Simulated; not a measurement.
Start of a relaxation of (MgSe)4/(ZnSe)5 zinc blende (111) superlattice on Ge (MgSe held in this type, which need not be the stable form):

```
CELL_PARAMETERS angstrom
      4.07496     0.00000     0.00000
     -2.03748     3.52902     0.00000
      0.00000     0.00000    30.76037
ATOMIC_POSITIONS crystal
  Mg 0.00000 0.00000 0.00000
  Se 0.00000 0.00000 0.08679
  Mg 0.33333 0.66667 0.11572
  Se 0.33333 0.66667 0.20251
  Mg 0.66667 0.33333 0.23144
  Se 0.66667 0.33333 0.31822
  Mg 0.00000 0.00000 0.34715
  Se 0.00000 0.00000 0.43394
  Zn 0.33333 0.66667 0.46080
  Se 0.33333 0.66667 0.54137
  Zn 0.66667 0.33333 0.56822
  Se 0.66667 0.33333 0.64879
  Zn 0.00000 0.00000 0.67565
  Se 0.00000 0.00000 0.75622
  Zn 0.33333 0.66667 0.78308
  Se 0.33333 0.66667 0.86365
  Zn 0.66667 0.33333 0.89050
  Se 0.66667 0.33333 0.97107
```

All values below come from PBE (plane waves to 420 eV, PAW). No spin–orbit coupling. Its k-point mesh 9×9×1, Fermi–Dirac width 0.01 eV.

Held fixed: cell quantities a, b, angles; free forces relaxed under 0.02 eV/Å.

### Question
What does it relax into, and how much energy is released?

### Answer
The energy falls by 0.082 eV, and the end has space group P3m1, which the start had and the run cannot lower.

```
CELL_PARAMETERS angstrom
      4.07496     0.00000     0.00000
     -2.03748     3.52902     0.00000
      0.00000     0.00000    30.76055
ATOMIC_POSITIONS crystal
  Mg 0.00000 0.00000 0.00149
  Se 0.00000 0.00000 0.08569
  Mg 0.33333 0.66667 0.11745
  Se 0.33333 0.66667 0.20161
  Mg 0.66667 0.33333 0.23336
  Se 0.66667 0.33333 0.31752
  Mg 0.00000 0.00000 0.34923
  Se 0.00000 0.00000 0.43371
  Zn 0.33333 0.66667 0.46079
  Se 0.33333 0.66667 0.54133
  Zn 0.66667 0.33333 0.56789
  Se 0.66667 0.33333 0.64856
  Zn 0.00000 0.00000 0.67517
  Se 0.00000 0.00000 0.75582
  Zn 0.33333 0.66667 0.78244
  Se 0.33333 0.66667 0.86308
  Zn 0.66667 0.33333 0.88971
  Se 0.66667 0.33333 0.97026
```
